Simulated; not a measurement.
Consider SiC in the wurtzite structure (space group P6_3mc, No. 186).

```xyz
4
Lattice="3.0755 0.0000 0.0000 -1.5377 2.6634 0.0000 0.0000 0.0000 5.0486" Properties=species:S:1:pos:R:3 pbc="T T T"
Si     1.5377     0.8878     0.0025
Si     0.0000     1.7756     2.5268
C      1.5377     0.8878     3.1539
C      0.0000     1.7756     0.6296
```

Method: r2SCAN, scalar-relativistic without spin-orbit coupling, earlier PAW set.

Base values:

* **Electron mass**: 0.26, 0.43, 0.43 mₑ (at K)
* **Smallest direct gap**: 4.48 eV
* **Pressure**: 0.01 GPa

Perturbation: the cell is scaled by 0.9943 in all directions, atoms relaxed at fixed cell.

**Question.** What happens to the electron mass?

**Answer.** The electron mass (principal values) becomes 0.25, 0.42, 0.42 mₑ (at K) (base: 0.26, 0.43, 0.43 mₑ (at K)).

**Question.** Estimate the mean deformation potential ΔEg/Δln V of the indirect gap (Γ to K).

**Answer.** The mean deformation potential ΔEg/Δln V of the indirect gap (Γ to K) is +1.5 eV: this gap narrows under compression, from 2.651 eV to 2.625 eV.

**Question.** What does the calculation give for the smallest direct gap after the change?

**Answer.** The smallest direct gap increases by 0.04 eV (4.48 eV → 4.52 eV).

**Question.** How does this affect the pressure?

**Answer.** The pressure (mean of the normal stresses, compression positive) grows by 4.04 GPa, from 0.01 GPa to 4.05 GPa.

The cells carry an imposed strain or load. Masses are band curvatures over ±0.01 Å⁻¹ around the edge. No phonon test of stability was made.
